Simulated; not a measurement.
```xyz
28
Lattice="4.3777 0.0000 0.0000 0.0000 6.1789 0.0000 0.0000 0.0000 30.3677" Properties=species:S:1:pos:R:3 pbc="T T T"
Al     0.0000    -0.0365     0.0000
As     2.1889     1.3190     0.0000
In     2.1889     3.0742     2.0490
As     0.0000     4.6539     2.0040
In     0.0000     0.0038     4.2195
As     2.1889     1.5571     4.2557
In     2.1889     3.1022     6.4385
As     0.0000     4.6477     6.4203
In     0.0000     0.0122     8.6121
As     2.1889     1.5563     8.6242
In     2.1889     3.1022    10.8096
As     0.0000     4.6469    10.8036
In     0.0000     0.0116    12.9939
As     2.1889     1.5561    12.9966
In     2.1889     3.1014    15.1839
As     0.0000     4.6462    15.1839
In     0.0000     0.0116    17.3739
As     2.1889     1.5561    17.3712
In     2.1889     3.1022    19.5581
As     0.0000     4.6469    19.5642
In     0.0000     0.0122    21.7556
As     2.1889     1.5563    21.7436
In     2.1889     3.1022    23.9292
As     0.0000     4.6477    23.9474
In     0.0000     0.0038    26.1482
As     2.1889     1.5571    26.1120
In     2.1889     3.0742    28.3188
As     0.0000     4.6539    28.3637
```

Values marked by level come from PBE (plane waves to 420 eV, PAW); HSE06 (plane waves to 420 eV, PAW). Geometries and values that name no level are of the first. No spin–orbit coupling; PBE gaps are too small against experiment. Its k-point mesh 7×5×1, Fermi–Dirac width 0.01 eV. HSE06 ran on meshes of its own (4×3×1); its edges and gaps are taken over the mesh and over extra points off it, mostly where PBE has its edges.

Problem. This cell holds two materials in layers. Name them, and give its gap.

Solution. A (110) superlattice of 1 layers of AlAs and 13 of InAs (both in the zinc blende type), in-plane lattice that of InAs; the cell holds Al1As14In13; the substrate's cell, relaxed on its own mesh, departs from cubic by 0.2 %.
```
Property                                                                                                                   Result
-----------------------------------------------------------------------  --------------------------------------------------------
strain of bulk AlAs held on this lattice, in plane and along the normal                           +8.07 and +7.86 %, then -3.08 %
PBE gap of the superlattice over the mesh and listed points off it       under 0.05 eV, a closing that PBE's small gaps can cause
HSE06 gap of the superlattice over the mesh and listed points off it                                                      0.20 eV
```
